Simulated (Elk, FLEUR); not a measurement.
A FLEUR input for a self-consistent single point of Ti (P-1, 2 atoms in the cell) (DFT, PBE, all-electron FLAPW (FLEUR), scalar-relativistic valence):

Input of the input generator:

```
Ti
&input film=f /
2.7873460659 -4.8278250044 0.0000000000
2.7873460659 4.8278250044 0.0000000000
0.0000000000 0.0000000000 8.8439182632
1.0
1.0 1.0 1.0

2
22 0.3357720000 0.6719480000 0.2577240000
22 0.6642280000 0.3280520000 0.7422760000

&comp jspins=1 /
&kpt div1=13 div2=13 div3=7 /
&end /
```

```xml
<?xml version="1.0" encoding="UTF-8" standalone="no"?>
<fleurInput fleurInputVersion="0.39">
   <comment>
      Ti                                                                                                  
   </comment>
   <calculationSetup>
      <cutoffs Kmax="3.9" Gmax="11.7" GmaxXC="11.7" numbands="0"/>
      <scfLoop itmax="100" minDistance="0.00001" maxIterBroyd="40" imix="Anderson" alpha="0.05" precondParam="0.0" spinf="2.0"/>
      <coreElectrons ctail="T" frcor="F" kcrel="0" coretail_lmax="0"/>
      <xcFunctional name="pbe" relativisticCorrections="F"/>
      <magnetism jspins="1"/>
      <soc l_soc="F" theta="0.0" phi="0.0" spav="F"/>
      <expertModes spex="0" secvar="F"/>
      <geometryOptimization l_f="T" forcealpha="1.0" forcemix="BFGS" epsdisp="0.00001" epsforce="0.00001"/>
      <ldaU l_linMix="F" mixParam="0.05" spinf="1.0"/>
   </calculationSetup>
   <cell>
      <bzIntegration valenceElectrons="24.0" mode="hist" fermiSmearingEnergy="0.00367493">
         <kPointListSelection listName="default-1"/>
         <!-- k-points included here -->
         <xi:include xmlns:xi="http://www.w3.org/2001/XInclude" href="kpts.xml"> </xi:include>
      </bzIntegration>
      <!-- symmetry operations included here -->
      <xi:include xmlns:xi="http://www.w3.org/2001/XInclude" href="sym.xml"> </xi:include>
      <bulkLattice scale="1.0">
         <bravaisMatrix>
            <row-1>    2.7873460659000000    -4.8278250044000002     0.0000000000000000</row-1>
            <row-2>    2.7873460659000000     4.8278250044000002     0.0000000000000000</row-2>
            <row-3>    0.0000000000000000     0.0000000000000000     8.8439182632000009</row-3>
         </bravaisMatrix>
      </bulkLattice>
   </cell>
   <atomSpecies>
      <species name="Titanium (Ti)" element="Ti" atomicNumber="22">
         <mtSphere radius="2.50" gridPoints="883" logIncrement="0.014"/>
         <atomicCutoffs lmax="10" lnonsphr="8"/>
         <electronConfig flipSpins="F">
            <coreConfig>(1s1/2) (2s1/2) (2p1/2) (2p3/2)</coreConfig>
            <valenceConfig>(3s1/2) (3p1/2) (3p3/2) (4s1/2) (3d3/2) (3d5/2)</valenceConfig>
            <stateOccupation state="(3d3/2)" spinUp="0.4" spinDown="0.4"/>
            <stateOccupation state="(3d5/2)" spinUp="0.6" spinDown="0.6"/>
         </electronConfig>
         <energyParameters s="4" p="4" d="3" f="4"/>
         <lo type="SCLO" l="0" n="3" eDeriv="0"/>
         <lo type="SCLO" l="1" n="3" eDeriv="0"/>
      </species>
   </atomSpecies>
   <atomGroups>
      <atomGroup species="Titanium (Ti)">
         <relPos label="                   1">.3357720000 -.3280520000 .2577240000</relPos>
         <relPos label="                   2">-.3357720000 .3280520000 -.2577240000</relPos>
         <force calculate="T" relaxXYZ="TTT"/>
      </atomGroup>
   </atomGroups>
   <output dos="F" band="F" slice="F">
      <checks vchk="F" cdinf="F"/>
      <bandDOS minEnergy="-.5*Htr" maxEnergy="0.5*Htr" sigma="0.015" storeEVData="T"/>
      <vacuumDOS vacdos="F" integ="F" star="F" nstars="0" locx1="0.0" locy1="0.0" locx2="0.0" locy2="0.0" nstm="0" tworkf="0.0"/>
      <unfoldingBand unfoldBand="F" supercellX="1" supercellY="1" supercellZ="1"/>
      <plotting iplot="0" polar="F">
         <plot TwoD="T" vec1="  1.0  0.0  0.0" vec2="  0.0  1.0  0.0" vec3="  0.0  0.0  1.0" zero="  0.0  0.0  0.0" file="plot"/>
      </plotting>
      <chargeDensitySlicing numkpt="0" minEigenval="0.0" maxEigenval="0.0" nnne="0" pallst="F"/>
      <specialOutput eonly="F"/>
      <magneticCircularDichroism mcd="F" energyLo="-10.0" energyUp="0.0"/>
   </output>
  <!-- We include the file relax.xml here to enable relaxations (see documentation) -->
  <xi:include xmlns:xi="http://www.w3.org/2001/XInclude" href="relax.xml"> <xi:fallback/> </xi:include>
</fleurInput>
```

**Question.** Translate this input to Elk.

**Answer.** This is the input that was run; spellings and numerical settings could be chosen otherwise.

```
tasks
  0

xctype
  20

swidth
  0.00367493

maxscl
  100

scale
  5.574692132

avec
    0.5000000000   -0.8660254038    0.0000000000
    0.5000000000    0.8660254038    0.0000000000
    0.0000000000    0.0000000000    1.5864406597

sppath
  './'

atoms
  1
  'Ti.in'
  2
  0.3357720000  0.6719480000  0.2577240000    0.0 0.0 0.0
  0.6642280000  0.3280520000  0.7422760000    0.0 0.0 0.0

ngridk
  13 13 7
```

Basis, cutoffs, solver keys and any potentials are the target program's own. This input uses DFT, PBE, all-electron FP-LAPW, Elk's shipped species files, default APW+lo basis.

The starting cell has typed, rounded lattice constants, without a prior relaxation at this level. For this run, on top of that: atoms moved at random.
